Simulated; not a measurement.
Step 1 of the relaxation of In on the Zn site in crystalline InGaZnO4 (ordered Ga and Zn layers), charge +1: positions (Å) and forces (eV/Å). Method: PBE, PAW (plane waves to 420 eV). Γ-point k-points, no spin polarisation. The relaxation began from host sites, with small random moves.

```
189
Lattice="-5.0340 8.7191 0.0000 10.0680 0.0000 0.0000 0.0000 0.0000 -26.1112" Properties=species:S:1:pos:R:3:forces:R:3 pbc="T T T"
In     0.0062    -0.0036    -0.0871   -0.0921    0.1072    0.6062
In     1.6724     0.9693   -17.4961    0.0792   -0.0705    0.0283
In     0.0376     1.9566    -8.7426   -0.3160    0.5547   -1.4003
Ga    -0.0024    -0.0039   -20.5435    0.0160    0.1004   -0.1026
Ga     1.6705     0.9638   -11.8482    0.1021    0.2155   -0.4610
Ga    -0.0356     1.9041    -3.1089    0.5806    1.1779    1.0333
In     0.0175     0.0546    -5.7305   -0.3776   -0.6218    0.6620
Zn     1.6727     0.9622   -23.1232    0.0009    0.0144    0.2131
Zn    -0.0031     1.9434   -14.4225    0.0393   -0.0522   -0.0681
O      0.0563    -0.0117    -3.1787   -0.7178    0.0904   -0.3931
O      0.0512     0.0286    -7.7218   -0.3715    0.1404   -0.6189
O     -0.0004    -0.0042   -18.5804   -0.0727    0.0311    0.1548
O     -0.0023    -0.0075   -22.5404   -0.0503    0.0620   -0.1240
O      1.6810     0.9754    -9.8634   -0.2655    0.0845    0.3242
O      1.6822     0.9747   -13.8463   -0.0837   -0.0703    0.1844
O      1.6787     0.9606   -20.5655   -0.0260    0.0882   -0.0322
O      1.6770     0.9601   -25.1146   -0.0217    0.0595   -0.2811
O      0.0077     1.9331    -1.1665   -0.1159   -0.1712   -0.1963
O      0.0229     1.9498    -5.0832   -0.4224    1.0801   -0.2186
O      0.0023     1.9448   -11.8703   -0.0414   -0.0741    0.2089
O      0.0032     1.9301   -16.4090   -0.0494    0.0284   -0.0235
In     3.3512    -0.0058    -0.0865    0.1304    0.1642    0.3628
In     5.0392     0.9706   -17.4962   -0.1363    0.0161    0.0106
In     3.3573     1.9293    -8.7821    0.4717    0.2236   -0.4902
Ga     3.3573    -0.0063   -20.5449   -0.0496    0.0691   -0.0820
Ga     5.0254     0.9710   -11.8461    0.1190   -0.0640   -0.3304
Ga     3.3610     1.9335    -3.1500   -0.0474    0.3119    0.6047
Zn     3.3102    -0.0387    -5.7126    1.1968    0.6274   -0.3484
Zn     5.0364     0.9773   -23.1220   -0.0428   -0.0349    0.2044
Zn     3.3531     1.9291   -14.4172    0.0476    0.0756   -0.1832
O      3.3596    -0.0076    -3.1584   -0.0494   -0.0614   -0.1697
O      3.3676     0.0040    -7.7680   -0.2877   -0.1210    0.9729
O      3.3486    -0.0035   -18.5761    0.0676    0.0132    0.0780
O      3.3517     0.0078   -22.5438    0.0906   -0.1023   -0.0972
O      5.0298     0.9733    -9.8753    0.1231   -0.1055    0.4181
O      5.0331     0.9770   -13.8375    0.0319   -0.0401    0.0512
O      5.0361     0.9658   -20.5609   -0.0580    0.0862   -0.0859
O      5.0251     0.9684   -25.1153    0.0207   -0.0428   -0.2358
O      3.3471     1.9387    -1.1656    0.0517   -0.0820   -0.2442
O      3.3702     1.9349    -5.0791   -0.3390   -0.1439   -0.8988
O      3.3610     1.9307   -11.8684   -0.2759    0.1360    0.1768
O      3.3527     1.9397   -16.4211    0.0287   -0.0336    0.1357
In     6.7038     0.0030    -0.0840    0.0278    0.0571    0.3433
In     8.3882     0.9635   -17.4821   -0.0129    0.1510   -0.1011
In     6.7152     1.9408    -8.7932   -0.3186   -0.1047   -0.5450
Ga     6.7098     0.0081   -20.5479    0.0090   -0.0706   -0.0124
Ga     8.3838     0.9626   -11.8495    0.0421    0.1886   -0.2877
Ga     6.7133     1.9307    -3.1381   -0.1971    0.1519    0.3705
Zn     6.7166     0.0219    -5.7684   -0.4702    0.0926    0.6130
Zn     8.3830     0.9651   -23.1245    0.1038    0.0637    0.2298
Zn     6.7178     1.9433   -14.4203   -0.0652   -0.0569   -0.0909
O      6.7094     0.0059    -3.1679    0.5129   -0.3535   -0.2574
O      6.7694     0.0169    -7.7048   -0.0063   -0.1744   -0.0128
O      6.7040     0.0018   -18.5762    0.0971   -0.0086    0.0861
O      6.7199    -0.0027   -22.5482   -0.1172    0.0378   -0.0723
O      8.3820     0.9656    -9.8713    0.4063   -0.0677    0.4725
O      8.3914     0.9762   -13.8361   -0.0079   -0.0936    0.0681
O      8.3825     0.9723   -20.5656    0.0754   -0.0811   -0.0207
O      8.3910     0.9722   -25.1084    0.0178   -0.0653   -0.3974
O      6.7152     1.9316    -1.1591    0.0078    0.0328   -0.2042
O      6.7284     1.9908    -5.1148    0.0964   -0.5074   -0.4642
O      6.7032     1.9359   -11.8661    0.1293    0.0850    0.1700
O      6.7046     1.9413   -16.4094    0.0736   -0.0392    0.0198
In    -1.6725     2.9133    -0.0797   -0.1442   -0.1140    0.3152
In     0.0082     3.8766   -17.4858   -0.1320   -0.0582   -0.0608
In    -1.6702     4.8437    -8.7898   -0.4019    0.3223   -0.3430
Ga    -1.6850     2.9007   -20.5511    0.0647    0.1546    0.1082
Ga    -0.0069     3.8796   -11.8437    0.0504   -0.0493   -0.4430
Ga    -1.6748     4.8424    -3.1520    0.0457    0.0044    0.4869
Zn    -1.6716     2.8785    -5.7655   -0.4815    0.6126    0.1936
Zn     0.0006     3.8771   -23.1114   -0.0162   -0.0070    0.1324
Zn    -1.6750     4.8370   -14.4213   -0.0008    0.0758   -0.2213
O     -1.6842     2.9000    -3.1627    0.2795   -0.1178   -0.1313
O     -1.6755     2.8701    -7.7570    0.3403    0.1127    0.8246
O     -1.6783     2.9147   -18.5691    0.0461   -0.1396   -0.0094
O     -1.6786     2.9087   -22.5361   -0.0278   -0.0346   -0.2013
O     -0.0081     3.8758    -9.8649    0.2160   -0.0729    0.3773
O     -0.0064     3.8713   -13.8460    0.1151    0.0980    0.2160
O     -0.0057     3.8804   -20.5738    0.1115   -0.0694   -0.0158
O     -0.0011     3.8702   -25.1241    0.0562    0.0589   -0.1126
O     -1.6762     4.8357    -1.1679   -0.0336    0.0785   -0.2713
O     -1.6796     4.8367    -5.1322    0.2278   -0.2236   -0.2023
O     -1.6851     4.8493   -11.8671    0.1336   -0.0660    0.1994
O     -1.6801     4.8405   -16.4210    0.0465    0.0368    0.1486
In     1.6842     2.9129    -0.0824    0.0017   -0.0544    0.2907
In     3.3553     3.8769   -17.4803    0.0774   -0.0727   -0.0763
In     1.6746     4.8522    -8.7843    0.3763    0.2084   -0.2791
Ga     1.6818     2.9023   -20.5442   -0.1224    0.0029   -0.0492
Ga     3.3539     3.8828   -11.8518    0.0334   -0.1836   -0.2699
Ga     1.6834     4.8417    -3.1369   -0.3128   -0.1413    0.2022
Zn     1.6312     2.8927    -5.7476    1.0487    0.6717    0.6802
Zn     3.3533     3.8815   -23.1144   -0.0073   -0.1187    0.1671
Zn     1.6844     4.8467   -14.4108   -0.0742   -0.0042   -0.2195
O      1.6780     2.9123    -3.1548   -0.3927   -0.2992   -0.1671
O      1.7256     2.8994    -7.6733   -0.4308   -0.0183   -0.2189
O      1.6813     2.8980   -18.5717   -0.0273    0.0721   -0.0049
O      1.6727     2.9000   -22.5481    0.0601    0.0469   -0.0253
O      3.3597     3.8689    -9.8740   -0.1757    0.0824    0.4435
O      3.3591     3.8834   -13.8390   -0.0287   -0.0957    0.1232
O      3.3607     3.8735   -20.5617   -0.0964    0.0760   -0.0548
O      3.3584     3.8723   -25.1085   -0.0181    0.0425   -0.2612
O      1.6844     4.8497    -1.1676   -0.0331    0.0118   -0.1691
O      1.6727     4.8479    -5.1312    0.0165   -0.1217   -0.1416
O      1.6767     4.8528   -11.8642   -0.0817   -0.1719    0.1726
O      1.6822     4.8411   -16.4204   -0.0357    0.0529    0.2191
In     5.0253     2.9042    -0.0813    0.1230    0.0399    0.2164
In     6.7136     3.8719   -17.4974    0.0048    0.0880    0.0264
In     5.0404     4.8418    -8.7794   -0.1536   -0.2630   -0.1880
Ga     5.0318     2.9109   -20.5438    0.0440   -0.0763   -0.0609
Ga     6.7187     3.8791   -11.8521   -0.1620   -0.1172   -0.2135
Ga     5.0403     4.8503    -3.1427    0.0048   -0.3001    0.3042
Zn     5.0288     2.9047    -5.7199   -0.0579    0.1576    0.0737
Zn     6.7118     3.8841   -23.1193    0.0149   -0.0791    0.1864
Zn     5.0386     4.8375   -14.4122    0.0140    0.0605   -0.2258
O      5.0370     2.9094    -3.1537    0.0660    0.0964   -0.1452
O      5.0300     2.8984    -7.7081    0.0505   -0.0642    0.1852
O      5.0425     2.9094   -18.5729   -0.0882   -0.0210    0.0516
O      5.0364     2.9131   -22.5503   -0.0295   -0.0587   -0.0044
O      6.7154     3.8744    -9.8604    0.0494    0.0311    0.1373
O      6.7205     3.8757   -13.8440   -0.0767    0.0224    0.1762
O      6.7041     3.8791   -20.5676    0.0800   -0.0197   -0.0371
O      6.7153     3.8713   -25.1093   -0.0513    0.0310   -0.3039
O      5.0339     4.8513    -1.1701   -0.0354    0.0109   -0.1160
O      5.0618     4.8972    -5.1379   -0.1984   -0.4261    0.1433
O      5.0303     4.8438   -11.8572    0.1311    0.1125    0.1580
O      5.0312     4.8509   -16.4180    0.0253   -0.0329    0.1478
In    -3.3552     5.8095    -0.0733   -0.0570   -0.1299    0.2079
In    -1.6794     6.7849   -17.4974    0.0124   -0.0473    0.0795
In    -3.3989     7.7915    -8.7770    1.4578   -1.2310   -0.9632
Ga    -3.3470     5.8124   -20.5517   -0.1716   -0.0191    0.0520
Ga    -1.6722     6.7828   -11.8543   -0.0668    0.0589   -0.1449
Ga    -3.3328     7.7950    -3.1111    0.5578   -1.0594    0.6539
Zn    -3.3240     5.7855    -5.6699   -0.1093   -0.1261   -0.4297
Zn    -1.6813     6.7759   -23.1264    0.0026    0.1057    0.2495
Zn    -3.3647     7.7515   -14.4146    0.0726   -0.0199   -0.1694
O     -3.3640     5.8111    -3.1578    0.3163    0.6907   -0.3186
O     -3.4071     5.7856    -7.6933    0.4683    0.4836    0.2356
O     -3.3474     5.8114   -18.5703   -0.0885    0.0361   -0.0500
O     -3.3606     5.8126   -22.5525    0.0214    0.0488   -0.0688
O     -1.6825     6.7797    -9.8611   -0.1516    0.0391    0.1953
O     -1.6720     6.7750   -13.8398   -0.1072    0.0629    0.0908
O     -1.6851     6.7767   -20.5719    0.1417    0.0543   -0.0253
O     -1.6869     6.7805   -25.1167    0.0440   -0.0001   -0.2508
O     -3.3503     7.7568    -1.1623   -0.0877   -0.0461   -0.2058
O     -3.3555     7.8040    -5.1642    0.7421   -1.0980    0.4594
O     -3.3617     7.7573   -11.8647    0.0620   -0.0588    0.2065
O     -3.3640     7.7476   -16.4099    0.0245    0.0341    0.0198
In    -0.0060     5.8192    -0.0836    0.0582   -0.1215    0.2233
In     1.6803     6.7837   -17.4975   -0.1422   -0.0162    0.0130
In     0.0044     7.7430    -8.7825    0.0941    0.1179   -0.5232
Ga     0.0006     5.8185   -20.5443   -0.0625   -0.1244   -0.0393
Ga     1.6842     6.7752   -11.8489   -0.0942    0.2452   -0.2723
Ga     0.0011     7.7415    -3.1449    0.1754    0.0790    0.1893
Zn    -0.0058     5.8117    -5.7195    0.1267    0.0830    0.0828
Zn     1.6834     6.7878   -23.1166   -0.0432   -0.0688    0.1387
Zn    -0.0048     7.7579   -14.4175    0.0521   -0.0056   -0.1210
O     -0.0006     5.8214    -3.1641   -0.0225   -0.1778   -0.1349
O     -0.0058     5.8153    -7.7156    0.0613   -0.1114    0.2507
O     -0.0022     5.8041   -18.5734    0.0399    0.1074    0.0502
O     -0.0049     5.8197   -22.5478    0.0713   -0.0056   -0.1081
O      1.6794     6.7903    -9.8668    0.1643   -0.0174    0.3929
O      1.6852     6.7834   -13.8359   -0.0516    0.0093    0.0671
O      1.6707     6.7865   -20.5672    0.1479   -0.0161   -0.0403
O      1.6798     6.7756   -25.1232   -0.0374    0.0881   -0.1143
O      0.0021     7.7457    -1.1724   -0.0351    0.0611   -0.1184
O     -0.0025     7.7588    -5.1393    0.0477    0.0780   -0.2635
O     -0.0032     7.7506   -11.8738    0.1073   -0.0341    0.1892
O      0.0033     7.7586   -16.4142   -0.0199   -0.0646    0.0466
In     3.3485     5.8127    -0.0766    0.1175   -0.1528    0.3139
In     5.0318     6.7824   -17.4978    0.0928   -0.0433    0.0280
In     3.4155     7.7558    -8.7803   -1.2418   -0.4098   -0.7569
Ga     3.3585     5.8171   -20.5438   -0.0095   -0.0211    0.0002
Ga     5.0354     6.7901   -11.8450   -0.0349   -0.1413   -0.4614
Ga     3.3957     7.7181    -3.1123   -0.8498    0.3291    0.6416
Zn     3.3699     5.8085    -5.6545   -0.2007   -0.4856   -0.3885
Zn     5.0305     6.7826   -23.1284    0.0231    0.0089    0.2169
Zn     3.3549     7.7504   -14.4254    0.0296    0.0269   -0.0684
O      3.3520     5.8173    -3.1683    0.1452   -0.0106   -0.2344
O      3.3953     5.8157    -7.6640   -0.2684    0.2321   -0.1298
O      3.3511     5.8133   -18.5649    0.0374    0.0154   -0.1336
O      3.3608     5.8051   -22.5450   -0.0678    0.1124   -0.0413
O      5.0287     6.7775    -9.8626    0.1120    0.2169    0.2958
O      5.0338     6.7784   -13.8326   -0.0143    0.0110    0.0674
O      5.0399     6.7870   -20.5732   -0.0630   -0.1722    0.0316
O      5.0311     6.7856   -25.1242    0.0088   -0.0241   -0.1737
O      3.3570     7.7426    -1.1605    0.1619    0.1599   -0.4201
O      3.4120     7.7501    -5.1159   -1.0232   -0.1056    0.0899
O      3.3634     7.7552   -11.8670   -0.0507   -0.1155    0.1959
O      3.3477     7.7517   -16.4161    0.0547    0.0013    0.0787
```

The cell's energy here lies 1.30 eV above the relaxed end, reached after 7 steps.
